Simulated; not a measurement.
Step 2 of the relaxation of B on the Si site + 1 H in alpha quartz, charge 0: positions (Å) and forces (eV/Å). All values below come from PBE, PAW (plane waves to 420 eV). Γ-point k-points, no spin polarisation. The relaxation began from host sites, with small random moves. Other starts of this defect can end lower.

```
244
Lattice="15.0634 0.0000 0.0000 -7.5317 13.0453 0.0000 0.0000 0.0000 16.5285" Properties=species:S:1:pos:R:3:forces:R:3 pbc="T T T"
B     -1.0824     2.0233     1.7649    1.4722   -0.6287   -0.8271
Si     2.3950    -0.0099     3.6685   -0.1545    0.6422    0.3567
Si     1.2983     2.2671    -0.0180   -0.9228    0.3552    2.1271
O     -1.1395     3.1859     2.8770   -1.5174   -2.1958   -1.5485
O      0.2393     1.7882     1.2003   -1.6211    0.6493   -0.1049
O      1.4242     1.1236     4.3818    0.6228   -1.5423   -1.0919
O      0.7927     3.6116     4.7882   -1.2283    1.3048   -1.4490
O      3.3495     0.6854     2.5473   -0.0182    0.0746   -0.0037
O      2.7283     2.5407     0.7201    0.0554   -0.0650   -0.2154
Si    -1.1896     2.0764     7.3442   -0.1777    0.0169    0.1535
Si     2.3936     0.0048     9.1766   -0.2177   -0.2099    0.0835
Si     1.2957     2.2641     5.4829    0.3650    0.0617    1.1988
O     -1.0733     3.2428     8.4752    0.0081   -0.0761   -0.0217
O      0.2353     1.7987     6.6360    0.1620   -0.0450   -0.0383
O      1.4423     1.1155     9.8890    0.0148    0.0109    0.0074
O      0.8267     3.6591    10.3127    0.0922   -0.0802    0.1170
O      3.3182     0.6969     8.0375    0.1291    0.0745   -0.0646
O      2.7433     2.5535     6.1926   -0.0600   -0.0473    0.1206
Si    -1.1976     2.0798    12.8578    0.0114   -0.4609   -0.0936
Si     2.3797    -0.0041    14.6986    0.4459   -0.0110   -0.0660
Si     1.3139     2.2807    11.0202    0.0275   -0.1365    0.0713
O     -1.0686     3.2304    13.9912    0.1221    0.1924    0.2461
O      0.2414     1.7936    12.1501   -0.0367    0.1098   -0.0050
O      1.4253     1.0960    15.4219   -0.0394   -0.2856   -0.5114
O      0.8101     3.6867    15.8766   -0.0138   -0.3066   -0.3957
O      3.3297     0.6995    13.5700   -0.1652   -0.1716    0.2195
O      2.7511     2.5449    11.7357   -0.0553    0.0329   -0.0522
Si    -3.7056     6.4278     1.8365   -0.0837   -0.1563   -0.2121
Si    -0.2136     4.2849     3.6219    2.4200    0.6719    0.2970
Si    -1.1961     6.6305     0.0003   -0.0350   -0.3567    0.0666
O     -3.5805     7.5882     2.9589   -0.0281    0.1354    0.1986
O     -2.2679     6.1512     1.1355    0.0226    0.0062   -0.0107
O     -1.1029     5.4133     4.3493   -0.3851    0.2033    0.2006
O     -1.6877     7.9729     4.7910    0.0620    0.0200   -0.0323
O      0.8017     5.0405     2.5121   -1.1425   -1.5569    1.2810
O      0.2381     6.8796     0.7088    0.0597    0.2058   -0.0664
Si    -3.7120     6.4086     7.3434    0.2052    0.2263    0.0010
Si    -0.1163     4.3454     9.1829   -0.1617    0.1933    0.0631
Si    -1.2055     6.5877     5.4844   -0.0675   -0.0249    0.2004
O     -3.5753     7.5739     8.4804   -0.0725   -0.1333   -0.1677
O     -2.2740     6.1363     6.6288   -0.0747   -0.0468   -0.0320
O     -1.0735     5.4537     9.8965    0.0352   -0.0049   -0.0518
O     -1.6806     8.0050    10.3250   -0.2241    0.1523   -0.2201
O      0.8303     5.0345     8.0546    0.0985    0.1831   -0.0993
O      0.2269     6.8594     6.1975    0.1544   -0.0606    0.0165
Si    -3.7097     6.4046    12.8624    0.1929    0.2280    0.1639
Si    -0.1197     4.3429    14.7045    0.0104    0.3274    0.0154
Si    -1.2045     6.6210    11.0273    0.3541   -0.0410   -0.1316
O     -3.5830     7.5870    13.9902   -0.1353   -0.3227   -0.3038
O     -2.2647     6.1418    12.1559   -0.2690   -0.0223    0.1892
O     -1.0777     5.4577    15.4027   -0.0095   -0.0210   -0.0816
O     -1.6839     8.0002    15.8204   -0.0185    0.1811   -0.0725
O      0.8235     5.0390    13.5653   -0.0823   -0.1747    0.1916
O      0.2448     6.8915    11.7228   -0.0402   -0.0246    0.1025
Si    -6.2118    10.7582     1.8300    0.1936   -0.0415    0.2400
Si    -2.6268     8.6922     3.6777   -0.0126    0.0371   -0.2162
Si    -3.7063    10.9722     0.0013    0.3090   -0.0916   -0.1518
O     -6.0768    11.9251     2.9631   -0.1610   -0.1908   -0.1500
O     -4.7676    10.4827     1.1270   -0.2936    0.0323    0.1662
O     -3.5710     9.8060     4.3850   -0.0421   -0.0669    0.0043
O     -4.1839    12.3472     4.8029   -0.2091    0.2797   -0.1948
O     -1.6880     9.3893     2.5422   -0.0020   -0.1057    0.1226
O     -2.2613    11.2369     0.7062   -0.1794    0.0545   -0.1110
Si    -6.2311    10.7708     7.3440   -0.0878    0.2844   -0.2958
Si    -2.6302     8.6898     9.1792    0.2260    0.1072    0.2745
Si    -3.7105    10.9724     5.5105   -0.0305   -0.1766    0.2885
O     -6.0953    11.9331     8.4727    0.0289    0.1302    0.1315
O     -4.7899    10.5045     6.6422    0.1540   -0.0356   -0.1533
O     -3.5851     9.8091     9.8829    0.0957   -0.2149   -0.1179
O     -4.1973    12.3486    10.3075    0.0135    0.0276   -0.0223
O     -1.6720     9.3827     8.0572   -0.0475    0.0016    0.0129
O     -2.2734    11.2332     6.2241    0.0524    0.0299    0.0308
Si    -6.2118    10.7639    12.8526   -0.1912    0.2049   -0.0383
Si    -2.6250     8.6906    14.6846   -0.0675    0.2130    0.2402
Si    -3.7037    10.9685    11.0148   -0.1259    0.1550    0.0229
O     -6.0888    11.9264    13.9932   -0.1226   -0.1290   -0.1019
O     -4.7804    10.4965    12.1478    0.2402   -0.0001   -0.1183
O     -3.5759     9.8056    15.3994    0.0568   -0.0135   -0.0635
O     -4.1881    12.3541    15.8226   -0.1269    0.0719   -0.0283
O     -1.6807     9.3823    13.5559    0.0374    0.0473   -0.0605
O     -2.2677    11.2521    11.7173    0.1051   -0.1242    0.1638
Si     3.8184     2.0737     1.8309   -0.1198   -0.0391    0.2281
Si     7.4026     0.0056     3.6766    0.2090   -0.2367    0.1195
Si     6.3360     2.2726    -0.0018    0.2344    0.1536    0.2170
O      3.9417     3.2365     2.9713    0.0377   -0.0659   -0.1210
O      5.2645     1.8084     1.1368    0.0141    0.0183   -0.1256
O      6.4577     1.1119     4.3880   -0.0878   -0.0464   -0.1022
O      5.8497     3.6624     4.8065   -0.1847    0.2075   -0.2622
O      8.3584     0.6988     2.5575   -0.0330   -0.0906    0.0401
O      7.7810     2.5475     0.7132   -0.1971   -0.1039   -0.1093
Si     3.8053     2.0840     7.3405    0.0576   -0.0956   -0.3518
Si     7.4131    -0.0012     9.1834    0.1808    0.1640    0.3465
Si     6.3218     2.2794     5.5064    0.3230    0.0946    0.3217
O      3.9394     3.2369     8.4771    0.1257    0.1996    0.1445
O      5.2531     1.8074     6.6358   -0.2021    0.0137    0.1442
O      6.4647     1.1186     9.8962    0.0792   -0.0711   -0.0427
O      5.8443     3.6594    10.3232   -0.0030    0.0468   -0.0443
O      8.3563     0.6970     8.0528   -0.0827   -0.2691    0.1233
O      7.7708     2.5506     6.2174   -0.2393   -0.0741   -0.1217
Si     3.8238     2.0742    12.8672   -0.0482    0.0745   -0.1875
Si     7.4147     0.0036    14.6955    0.0024   -0.2323   -0.1951
Si     6.3394     2.2809    11.0309   -0.0581   -0.0766   -0.0978
O      3.9399     3.2419    13.9944    0.0116   -0.0733    0.0018
O      5.2601     1.8087    12.1541    0.0105   -0.0147    0.0828
O      6.4582     1.1104    15.3942   -0.0999    0.1052    0.1039
O      5.8591     3.6606    15.8223   -0.0423   -0.0776   -0.0168
O      8.3654     0.6944    13.5722    0.0206    0.0598   -0.0657
O      7.7770     2.5457    11.7445   -0.1882    0.1406   -0.1659
Si     1.3044     6.3986     1.8404    0.1089    0.7964   -0.1138
Si     4.8977     4.3515     3.6653   -0.0079   -0.1889    0.3127
Si     3.8167     6.6151     0.0051   -0.1429    0.0130    0.1028
O      1.4341     7.5814     2.9722    0.0854   -0.0981   -0.1587
O      2.7418     6.1339     1.1361    0.2676    0.0620   -0.1438
O      3.9415     5.4611     4.3698    0.0118    0.1339    0.1672
O      3.3373     8.0057     4.8014   -0.0742    0.1498   -0.1093
O      5.8417     5.0438     2.5427    0.0941    0.0255   -0.1031
O      5.2558     6.8965     0.7061    0.0728   -0.0308    0.0656
Si     1.3128     6.4139     7.3337   -0.3934   -0.0478    0.1389
Si     4.8994     4.3498     9.1884   -0.0772   -0.2790   -0.0704
Si     3.8166     6.6259     5.5074    0.1787   -0.0951   -0.1510
O      1.4402     7.5931     8.4527   -0.0893   -0.0803   -0.0657
O      2.7460     6.1536     6.6361    0.2078   -0.0821   -0.0965
O      3.9372     5.4537     9.8867   -0.0076    0.1023    0.0438
O      3.3341     8.0122    10.3056    0.0370   -0.1701    0.0284
O      5.8417     5.0447     8.0605    0.0247   -0.0118   -0.0388
O      5.2576     6.8990     6.2210   -0.2804   -0.0126   -0.2140
Si     1.3119     6.4215    12.8656   -0.0328    0.0301   -0.2235
Si     4.9047     4.3448    14.6919   -0.0905    0.1347    0.2395
Si     3.8194     6.6252    11.0096   -0.2037    0.0450    0.2571
O      1.4398     7.5850    13.9964    0.0341    0.0011   -0.0251
O      2.7465     6.1460    12.1479    0.1394    0.1030   -0.1100
O      3.9438     5.4527    15.4038    0.0758   -0.0597   -0.0608
O      3.3277     8.0032    15.8375    0.1002   -0.0823    0.0574
O      5.8434     5.0389    13.5665    0.1377    0.1973   -0.2357
O      5.2558     6.8980    11.7262   -0.0747   -0.0175   -0.1383
Si    -1.1980    10.7682     1.8419    0.0393    0.0435   -0.0547
Si     2.3919     8.7008     3.6656   -0.1347   -0.0765    0.0917
Si     1.3164    10.9737     0.0088   -0.0310   -0.0117   -0.2602
O     -1.0789    11.9374     2.9673    0.0359    0.0590    0.0549
O      0.2429    10.5003     1.1377    0.0971    0.0111    0.0065
O      1.4320     9.8128     4.3770    0.1031   -0.3173   -0.2169
O      0.8233    12.3503     4.8079   -0.1746    0.1910   -0.2064
O      3.3328     9.4103     2.5414    0.0453    0.0568    0.0586
O      2.7645    11.2462     0.7003   -0.1489    0.0426   -0.0569
Si    -1.1928    10.7675     7.3489   -0.1351    0.0104    0.1315
Si     2.3912     8.6958     9.1669    0.1298    0.3248   -0.0243
Si     1.3085    10.9677     5.5050    0.1292    0.2211    0.1789
O     -1.0635    11.9308     8.4864   -0.1472   -0.1569   -0.1644
O      0.2435    10.5068     6.6445    0.0344   -0.0893   -0.0091
O      1.4409     9.8148     9.8797    0.1159   -0.2391   -0.1876
O      0.8328    12.3609    10.3232   -0.0561   -0.0166   -0.1412
O      3.3500     9.3940     8.0411   -0.0743    0.0165    0.0680
O      2.7520    11.2472     6.2023    0.0259   -0.0254    0.0856
Si    -1.1943    10.7642    12.8518   -0.0668    0.2008   -0.0850
Si     2.3971     8.6961    14.7018   -0.1216    0.0839   -0.1413
Si     1.3222    10.9675    11.0146   -0.2315    0.3024    0.0323
O     -1.0659    11.9355    13.9778    0.0051    0.0001    0.0277
O      0.2400    10.5010    12.1391    0.0684   -0.0821    0.0089
O      1.4360     9.8095    15.3951    0.0224    0.1227    0.1774
O      0.8244    12.3517    15.8200    0.0987   -0.1297    0.2069
O      3.3428     9.3896    13.5662   -0.0555   -0.0350    0.0684
O      2.7551    11.2479    11.7245    0.0891   -0.0546    0.0905
Si     8.8510     2.0737     1.8497    0.2244   -0.1471   -0.5455
Si    12.4396     0.0867     3.6227    1.0599   -1.2147    0.2714
Si    11.4464     2.2648     0.0641   -2.8912    0.2429   -0.7028
O      8.9615     3.2425     2.9699    0.2571    0.2238    0.1963
O     10.2961     1.7597     1.1407    0.1077    0.3372    0.1847
O     11.5250     1.1730     4.3882   -0.1933   -0.5492   -0.9251
O     10.8576     3.6736     4.8078    0.1987   -0.0512    0.0228
O     13.3638     0.8013     2.4658    0.0787    1.7732   -0.3670
O     12.8119     2.5301     0.7886    3.0707    0.0337    3.0673
Si     8.8403     2.0660     7.3452   -0.1170    0.3539   -0.0889
Si    12.4398     0.0027     9.1818   -0.1281    0.0708    0.0477
Si    11.3562     2.2956     5.5078   -0.2350    0.6883    1.3520
O      8.9629     3.2394     8.4724    0.0368   -0.0592   -0.0032
O     10.2755     1.8071     6.6361    0.3557    0.0096   -0.3143
O     11.4857     1.1151     9.8878   -0.0015    0.0062    0.0401
O     10.8723     3.6578    10.3188   -0.1508    0.0420   -0.1321
O     13.3725     0.7002     8.0486    0.0767   -0.0361   -0.0226
O     12.7895     2.5604     6.2289   -0.1139    0.0787   -0.1578
Si     8.8479     2.0773    12.8656    0.3675   -0.1536    0.2276
Si    12.4562     0.0024    14.7088   -0.9715    0.4959   -0.3747
Si    11.3535     2.2722    11.0270    0.1167    0.0968   -0.2487
O      9.0004     3.2284    14.0097    0.0135   -0.0726   -0.0721
O     10.2888     1.7963    12.1513   -0.2918   -0.0055    0.1944
O     11.5375     1.1606    15.4364    0.4664   -1.0705   -0.8458
O     10.9004     3.6517    15.8842    0.0852   -0.0771    0.0104
O     13.3828     0.6919    13.5712    0.1941    0.2307   -0.2372
O     12.7929     2.5502    11.7319   -0.0067    0.0093   -0.0100
Si     6.3323     6.4194     1.8331   -0.0797    0.2662    0.1796
Si     9.9196     4.3624     3.6745   -0.5786   -0.0155    0.0389
Si     8.8478     6.6182    -0.0057    0.0212   -0.1208    0.2515
O      6.4542     7.5948     2.9702   -0.1536   -0.3717   -0.3022
O      7.7710     6.1484     1.1366    0.2207    0.0851   -0.2197
O      8.9600     5.4649     4.3837    0.0358    0.1024    0.0511
O      8.3461     8.0130     4.8072    0.1135   -0.1162    0.1421
O     10.8569     5.0433     2.5429    0.2509    0.1165   -0.1521
O     10.2887     6.8962     0.7030   -0.1295   -0.0100   -0.0164
Si     6.3196     6.4227     7.3466    0.3936    0.1263    0.1992
Si     9.9207     4.3427     9.1780    0.0976   -0.1016    0.2748
Si     8.8373     6.6341     5.5212   -0.0609   -0.0741   -0.3636
O      6.4538     7.5937     8.4787   -0.0392   -0.1386   -0.0776
O      7.7677     6.1543     6.6411   -0.2479   -0.0065    0.2139
O      8.9678     5.4568     9.8821    0.0137   -0.0088    0.0070
O      8.3607     7.9992    10.3118   -0.0775    0.1207   -0.0768
O     10.8705     5.0374     8.0560   -0.0201   -0.1115   -0.0359
O     10.2826     6.8899     6.2134    0.0451    0.0444    0.0643
Si     6.3334     6.4179    12.8437   -0.1334   -0.0233    0.3822
Si     9.9613     4.3252    14.7302   -0.0035    0.0175    0.1941
Si     8.8474     6.6172    11.0159   -0.1253   -0.0183    0.0523
O      6.4621     7.5852    13.9807   -0.0299   -0.1351   -0.1493
O      7.7680     6.1402    12.1462    0.2080    0.0255   -0.1744
O      8.9832     5.4427    15.4084    0.0735   -0.0679   -0.0160
O      8.3659     7.9957    15.8130   -0.0860    0.1014   -0.0841
O     10.8938     5.0301    13.5915   -0.0143   -0.0517    0.0050
O     10.2851     6.8804    11.7280   -0.0100   -0.0622    0.0542
Si     3.8368    10.7858     1.8311   -0.1135    0.0198    0.1890
Si     7.4085     8.6974     3.6692   -0.0773    0.3220    0.2032
Si     6.3464    10.9549     0.0057   -0.3299    0.3475   -0.4719
O      3.9831    11.9698     2.9500   -0.0135    0.1997   -0.0869
O      5.2671    10.4982     1.1247    0.0202   -0.0954    0.1468
O      6.4641     9.8361     4.3559    0.0478   -0.1455   -0.0746
O      5.8719    12.3920     4.7586   -0.4321    0.5239   -0.5479
O      8.3617     9.3830     2.5455    0.1337    0.0813   -0.1873
O      7.7790    11.2295     0.7044    0.0942    0.0844   -0.0239
Si     3.8322    10.7834     7.3344   -0.1612   -0.1251   -0.0320
Si     7.4061     8.7040     9.1878    0.1712   -0.1600   -0.1348
Si     6.3335    11.0100     5.4768    0.0891   -0.0795    0.0838
O      3.9472    11.9433     8.4727    0.0481   -0.0467   -0.0351
O      5.2634    10.5219     6.6105    0.0144    0.1103   -0.0304
O      6.4562     9.8148     9.8884   -0.0602    0.1193    0.1982
O      5.8470    12.3608    10.3193    0.0455   -0.1232    0.0240
O      8.3439     9.3927     8.0416   -0.1021   -0.1684    0.1742
O      7.7716    11.2656     6.1982    0.0930   -0.0949    0.1642
Si     3.8186    10.7772    12.8650    0.0638    0.2176    0.2202
Si     7.4184     8.6925    14.6819   -0.0073   -0.0218    0.1126
Si     6.3303    10.9765    11.0304    0.1150    0.1237   -0.1807
O      3.9480    11.9436    14.0069   -0.0725   -0.0290   -0.1934
O      5.2635    10.5139    12.1645   -0.0103   -0.0497    0.0094
O      6.4600     9.8010    15.3937    0.1462   -0.0992   -0.0232
O      5.8252    12.3290    15.8096    0.8475   -0.6261    0.8901
O      8.3652     9.3829    13.5507   -0.0634   -0.0691    0.0911
O      7.7785    11.2500    11.7224   -0.0099   -0.0807    0.0838
H     -2.4217     2.4305     2.4816    0.8491    0.7992   -0.1273
```

The cell's energy here lies 3.98 eV above the relaxed end, reached after 19 steps.
